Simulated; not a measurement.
Consider CoO in the zinc blende structure (space group F-43m, No. 216; a = 4.372 Å; ferromagnetic; a cell from a computed database, its experimental status unchecked; relaxed with 0.1 eV smearing). Axes: x, y, z lie along the cube axes.

Method: PBEsol/PAW, no spin-orbit coupling.

Perturbation: the cell is stretched by 5.81 % along z with no lateral relaxation, atoms relaxed at fixed cell.

Question: Predict the stress tensor and what it implies for the stiffness.

Answer: Stress of the strained cell less that of the base (GPa, compression positive):
```
   -5.4     0.0     0.0
    0.0    -5.4     0.0
    0.0     0.0    -5.0
```

Then −Δσ_ii/ε with ε = 0.0581 gives secant stiffness values (nonlinear terms included at this strain): C33 ≈ 86 GPa, C13 ≈ 92 GPa and C23 ≈ 92 GPa.

The off-diagonal value lies above the diagonal one, but these are secants at a large strain, and the total moment rises from 2.12 to 2.62 μB per cell on stretching. The Born criteria apply to small-strain constants, so this alone doesn't show that the base is elastically unstable; smaller strains of both signs would be needed.

As a check, the harmonic strain energy −½ V₀ Δσ:ε is 9.4 meV/atom; the computed energy rise is 8.5 meV/atom.

Stability against distortions was not tested. No Hubbard U is applied and the magnetic state is the run's own (CoO ferromagnetic); both cells come out metallic, with a total moment below the 3 μB of high-spin Co²⁺. Antiferromagnetic orders, which need larger cells, were not tried; they or a Hubbard U can open a gap and change the stiffness.
